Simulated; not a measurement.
TlBr under load (space group P4/mmm), r2SCAN+D4 with spin-orbit coupling, rigid bands. Condition of this run: biaxial stress xx = yy = 1 GPa (compression positive) (the target of the relaxation). Band gap 1.52 eV, N_c = 4.50e18 cm⁻³ and N_v = 7.24e18 cm⁻³ at 300 K, conductivity masses along z (a = (3.94, 0.00, 0.00) Å; b = (0.00, 3.94, 0.00) Å; c = (0.00, 0.00, 4.08) Å) of 0.340 mₑ (electrons) and 0.362 mₑ (holes). Take k_BT = 0.02585 eV.

Task: What thermal injection velocity √(2k_BT/πm) limits a ballistic channel along the direction named?

Result: 9.23e6 cm/s for electrons and 8.94e6 cm/s for holes, a ratio of √(m_h/m_e) = 1.03, for dilute carriers.

Task: A film of it is 2 nm thick, with its normal along the direction named. Estimate the confinement energies in an infinite well.

Result: ħ²π²/(2m t²) = 0.376 eV·nm²/(m/mₑ × t²) gives 276 meV for electrons and 260 meV for holes, so the gap would widen to about 2.06 eV. Finite barriers and nonparabolic bands lower this, and with several valleys or bands the heaviest mass along the normal sets the lowest level, not this average.

Task: Find the intrinsic carrier density and the intrinsic Fermi level.

Result: n_i = √(N_c N_v) exp(−E_g/2k_BT) = 5.71e18 × exp(−29.40) = 9.7e5 cm⁻³. The level lies (k_BT/2) ln(N_v/N_c) = 6 meV from mid-gap (positive towards the conduction band). Each 0.1 eV added to the gap lowers n_i by a factor of 6.9.

Rigid bands with the computed gap; masses take one relaxation time for all states. Geometry: cell and atoms relaxed with r2SCAN+D4.
